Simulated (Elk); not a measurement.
**Short convergence ladders for Pb (Fm-3m, 1 atom in the cell)**

```
CELL_PARAMETERS angstrom
      0.00000     2.46758     2.46758
      2.46758     0.00000     2.46758
      2.46758     2.46758     0.00000
ATOMIC_POSITIONS crystal
  Pb 0.00000 0.00000 0.00000
```

Base method: PBE, all-electron FP-LAPW, Elk's shipped species files, APW+lo basis with extra local orbitals run with Elk.

Base settings: xctype = 20; rgkmax = 7.5; swidth = 0.00367493 Ha; ngridk = 4 4 4; gmaxvr = 16 1/bohr; nxlo = 2; lorbcnd = true; lmaxi = 3; maxscl = 100.

**The setting gmaxvr**

The mesh stays at the base's, so the ladder's end is converged at best in this setting alone.

Only quantities that move along the ladder and can be compared are tabulated.

```csv
gmaxvr,free energy less the last step's (meV/atom)
8 1/bohr,-3.58
10 1/bohr,-2.98
12 1/bohr,-2.51
14 1/bohr,-1.70
16 1/bohr,-1.35
20 1/bohr,-0.56
24 1/bohr,0.00
```

State of the free energy at the end of the ladder: still drifting one way, by 1.4 meV/atom over the last two steps, so the last step is no safe reference.

**The setting lmaxo**

The mesh stays at the base's, so the ladder's end is converged at best in this setting alone.

Only quantities that move along the ladder and can be compared are tabulated.

```csv
lmaxo,free energy less the last step's (meV/atom)
3,-2.04
4,-0.61
5,-0.08
7,-0.39
8,0.00
```

Coarsest lmaxo that holds the free energy within 1 meV/atom of the last step, with all finer ones: 4; the step before is off by 2.0 meV/atom.

On the base run: the starting cell has typed, rounded lattice constants, without a prior relaxation at this level. Its lattice was rescaled by up to half a per cent. Values depend on the basis (sphere radii, cutoffs, local orbitals), which need not be converged. Without a gap this mesh is coarse (it stands for a supercell whose shortest vector is 14 Å).
